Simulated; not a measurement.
Gap of zinc blende ZnS, (111) cell, strained to BeSe (held in plane at the lattice of BeSe), on one geometry relaxed at PBE.

Levels used, each named beside its values: r2SCAN (plane waves to 500 eV, PAW); HSE06 (plane waves to 420 eV, PAW). Geometries and values that name no level are of the first. Scalar-relativistic, without spin–orbit coupling. Its k-point mesh 12×12×3, Fermi–Dirac width 0.01 eV. HSE06 ran on meshes of its own (6×6×2); its edges and gaps are taken over the mesh and over extra points off it, mostly where PBE has its edges.

| level | gap (eV) |
|---|---|
| r2SCAN | … |
| HSE06 | 3.17 |

**Question.** Some entries are withheld; supply them.

**Answer.** 
- r2SCAN, gap (eV): 2.51
